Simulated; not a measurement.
**Defect reactions in C (diamond)**

Each row is products less reactants, the perfect crystal making up the balance. Values in eV.

Computed with an electronic-structure code (plane waves, PAW), its PAW set soft_1, cutoff 420 eV, 500 eV for r2SCAN. The structures are at rest with PBE, within the held lattices; other levels are single points on them. Neutral cells; Fermi-Dirac smearing of at most 0.05 eV in the solids, energies taken to zero width. The lattices are those relaxed with PBE, so at other levels the solids can be strained, which adds to the spread. Larger cells are relaxed from a start prepared with the learned potential CHGNet, on a coarser mesh till forces fall under 0.03 eV/Å, which some starts already meet. A dispersion term (D3(BJ), or D4 for r2SCAN) was computed beside these levels and is taken off wherever the name lacks it. No zero-point or thermal terms. The structures are the rest points that the relaxations reached, not proven lowest. Spin states are those reached from the starting moments, not proven ground states. Values are for these cell sizes. For some rows a cell is symmetric and got no random move, so less symmetric positions weren't tried.

```csv
system,PBE,r2SCAN
[B_C + 2 H_i; H_i amid 1 B and 2 C; H_i amid 1 B and 2 C; 1.2 Å apart] → [B_C + H_i; H_i amid 1 C and 1 B; 1.2 Å apart] and 1/2 H2 (gas); BH2C215: parallel moments,-5.92,-6.20
3/2 × [N_C + Si_C; 1.7 Å apart] → [N_C] and 1/2 × [N_C + 3 Si_C; 1.7 Å apart]; parallel moments; Si3C212N: parallel moments; SiC214N: parallel moments,0.15,___
2 × [N_C + Si_C; 1.7 Å apart] → [N_C] and [N_C + 2 Si_C; 1.7 Å apart]; parallel moments; Si2C213N: parallel moments; SiC214N: parallel moments,0.29,0.47
1/2 × [4 B_C; 3.9 Å apart] → [2 B_C; 1.9 Å apart],-0.14,-0.17
4/3 × [N_C + Si_C; 1.7 Å apart] → [N_C] and 1/3 × [N_C + 4 Si_C; 1.7 Å apart]; parallel moments; SiC214N: parallel moments,0.28,0.41
```

### Question
Fill in the missing entries.

### Answer

- 3/2 × [N_C + Si_C; 1.7 Å apart] → [N_C] and 1/2 × [N_C + 3 Si_C; 1.7 Å apart]; parallel moments; Si3C212N: parallel moments; SiC214N: parallel moments, r2SCAN: 0.30

The program is an electronic-structure code.
